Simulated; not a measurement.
Take KNbO$_{3}$ in the cubic perovskite structure (space group Pm-3m, No. 221) as the base.

```yaml
crystal:
  lattice:
    - [3.98649, 0.00000, 0.00000]
    - [0.00000, 3.98649, 0.00000]
    - [0.00000, 0.00000, 3.98649]
  atoms:
    - { symbol: K, position: [0.00000, 0.00000, 0.00000] }
    - { symbol: Nb, position: [0.50000, 0.50000, 0.50000] }
    - { symbol: O, position: [0.00000, 0.50000, 0.50000] }
    - { symbol: O, position: [0.50000, 0.50000, 0.00000] }
    - { symbol: O, position: [0.50000, 0.00000, 0.50000] }
```

Levels (PAW): PBEsol (420 eV, spin-orbit coupling left out); r2SCAN (500 eV, scalar-relativistic without spin-orbit coupling); HSE06 (420 eV, without spin-orbit coupling).

At the geometry relaxed with PBEsol, these levels gave the following band gaps, in shuffled order: (a) 1.97 eV, (b) 2.85 eV, (c) 1.53 eV.

Q: Match each gap to its level.

A: (a) r2SCAN; (b) HSE06; (c) PBEsol.

Single points use the geometry relaxed with PBEsol. HSE06 gaps are upper bounds (no full band path). No phonon test of stability was made. Many cubic perovskites are stable only at high temperature; tilts and polar distortions were not tested. This is not the structure that KNbO3 has at room temperature and ambient pressure.
